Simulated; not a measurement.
Terminations of the (0001) surface of hcp Ru, measured from the surface 'clean 1x1'. Atoms come from or go to: Cr: bcc Cr, antiferromagnetic, In: tetragonal indium, Ni: fcc Ni, ferromagnetic, O: ½ O2(g), Pd: fcc Pd, Ru: hcp Ru, Sb: rhombohedral Sb, Sc: hcp Sc, Si: silicon, V: bcc V, W: bcc W. ΔE is the energy of forming the row's surface from that one (negative: more stable at these reservoirs); the vacuum level's shift is aligned on the shared bottom. No zero-point or thermal terms. These are constructed structures in small cells; real faces may alloy, dewet or reconstruct in larger ones, and not all known structures of the face are among them. Slabs of about 11 Å, Fermi-Dirac smearing of 0.1 eV. Bottom of the slabs: a bare face, its two planes held. Relaxed from the named starts with such symmetry as they have, on meshes of like density; energies extrapolated to zero smearing; spin only where a row says so; no spin-orbit coupling, no U. Brackets mark spin-polarised runs, whose order is one that fits the cell. A dash marks a value that is undefined for that row (no clear gap, or no work function of a gapped slab) or was not read reliably on its mesh.

Calculation: PBE (plane waves to 420 eV, PAW).

| surface | atoms added per 1x1 | ΔE per 1x1 (eV) | shift of the vacuum level (eV) | work function (eV) |
|---|---|---|---|---|
| a pseudomorphic layer of Cr in the other hollow [spin start, no net moment] | +1 Cr | 0.62 | -0.25 | 4.71 |
| a layer of W in place of the second plane | -1 Ru, +1 W | ? | -0.36 | 4.60 |
| (√3x√3)R30° layer of O, one a cell, on the site that continues the host's stacking | +0.333 O | -0.88 | 0.50 | 5.48 |
| a pseudomorphic layer of Ni in the other hollow [spin, 0.4 μB a cell] | +1 Ni | 0.01 | -0.38 | 4.61 |
| a layer of V in place of the third plane [spin start, no net moment] | -1 Ru, +1 V | ? | -0.14 | 4.88 |
| a layer of Sc in place of the third plane | -1 Ru, +1 Sc | ? | -0.25 | 4.78 |
| a layer of Si in place of the third plane | -1 Ru, +1 Si | -0.36 | 0.04 | 5.07 |
| (√3x√3)R30° surface alloy, In on one Ru site of the top plane | +0.333 In, -0.333 Ru | -0.41 | -0.61 | 4.36 |
| clean 1x1 | none | 0.00 | 0.00 | 4.98 |
| a pseudomorphic layer of V in the host's stacking [spin, 1.0 μB a cell] | +1 V | 0.12 | -0.49 | 4.48 |
| a pseudomorphic layer of Pd in the host's stacking | +1 Pd | -0.50 | -0.02 | 4.98 |
| (√3x√3)R30° surface alloy, Sb on one Ru site of the top plane | -0.333 Ru, +0.333 Sb | ? | -0.74 | 4.24 |

Task: What belongs in the gaps?

Result: 
- a layer of W in place of the second plane, ΔE per 1x1 (eV): -0.01
- a layer of V in place of the third plane [spin start, no net moment], ΔE per 1x1 (eV): -0.05
- a layer of Sc in place of the third plane, ΔE per 1x1 (eV): 0.49
- (√3x√3)R30° surface alloy, Sb on one Ru site of the top plane, ΔE per 1x1 (eV): -0.44
